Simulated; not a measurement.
## Response to strain in ZrSe2

The parent structure is ZrSe$_{2}$ in the CdI2 type structure (space group P-3m1, No. 164; layered, stacked along the Cartesian z axis; relaxed with 0.1 eV smearing).

```yaml
crystal:
  lattice:
    - [3.65982, 0.00000, 0.00000]
    - [-1.82991, 3.16950, 0.00000]
    - [0.00000, 0.00000, 5.84124]
  atoms:
    - { symbol: Zr, position: [0.00000, 0.00000, 0.00000] }
    - { symbol: Se, position: [0.33333, 0.66667, 0.27535] }
    - { symbol: Se, position: [0.66667, 0.33333, 0.72465] }
```

Cartesian axes are those of the cell as printed.

Strains are applied to the cell and any free atomic positions relax.

Computed with an electronic-structure code, PBEsol-D3(BJ), PAW, cutoff 420 eV, scalar-relativistic without spin-orbit coupling.

Candidates:
(a) uniaxial strain ε_xx = +2.50 %
(b) uniaxial strain ε_xx = −1.00 %
(c) uniaxial strain ε_xx = +0.50 %

Notes on the quantities. energy relative to the base: free energy F.

Problem. Order them by energy relative to the base, lowest first.

Solution. (c) uniaxial strain ε_xx = +0.50 % (+0.2 meV/atom), (b) uniaxial strain ε_xx = −1.00 % (+0.8 meV/atom), (a) uniaxial strain ε_xx = +2.50 % (+4.9 meV/atom)

No phonon test of stability was made. All final runs are without spin polarisation.
